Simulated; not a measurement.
Strongest site found for several adsorbates on rock-salt MgO (100) (Mg + O on top).

Host crystal: rock-salt MgO, with a band gap (PBE, scalar-relativistic without spin-orbit coupling).

Computed with PBE (plane waves to 420 eV, PAW).

Counted are starts at which the adsorbate stayed whole and on top. Thin slabs; no dispersion, zero-point or thermal terms; negative values mean more stable than the clean slab plus the listed reference. For metals the reference is the bulk metal, so a positive value doesn't mean that a free atom would not bind.

| adsorbate, area an adsorbate | reference | nearest host atoms | E_ads (eV) | shortest bond to the host (Å) |
|---|---|---|---|---|
| Li, 9 Å² | an atom of bcc Li | O | 0.18 | ? |
| W, 36 Å² | an atom of bcc W | O | ? | 2.02 |
| NH2, 36 Å² | NH3(g) − ½ H2(g) | Mg | 2.04 | 2.16 |
| Cl, 9 Å² | ½ Cl2(g) | Mg | 0.28 | 2.57 |
| Ag, 36 Å² | an atom of fcc Ag | O | ? | 2.44 |
| Cu, 36 Å² | an atom of fcc Cu | O | 2.63 | 1.98 |
| Au, 36 Å² | an atom of fcc Au | O | 2.21 | 2.29 |

Complete the blanks.


- Li, 9 Å², shortest bond to the host (Å): 2.05
- W, 36 Å², E_ads (eV): 7.09
- Ag, 36 Å², E_ads (eV): 2.20
